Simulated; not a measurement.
Surface energy of the (10-12) surface of hcp Zr in its 1x1 cell, outermost plane spacing 1.27 Å in the ideal cut, worked from total energies, which count from the potentials' own zero.

Calculation: PBE (plane waves to 420 eV, PAW).

Model: 12-atom slab, 10.8 Å thick at the start, 12x5x1 mesh, Fermi-Dirac 0.1 eV, dipole correction, all atoms relaxed; start symmetry kept, larger cells not searched; no spin, no spin-orbit, no U.

```
quantity                                              value
-------------------------------------------  --------------
slab, Zr12                                   -50200.5978 eV
bulk cell, Zr2, on the slab's in-plane mesh   -8367.6698 eV
area of one face                                  24.634 Å²
```

Task: What surface energy follows, as the mean over the slab's two faces?

Result: the slab holds N = 6 bulk cells, so E(slab) − N·E(bulk) = 5.421 eV. Divided by 2A = 49.27 Å² this is 110.0 meV/Å², and with 1 eV/Å² = 16.02 J/m², γ = 1.76 J/m².
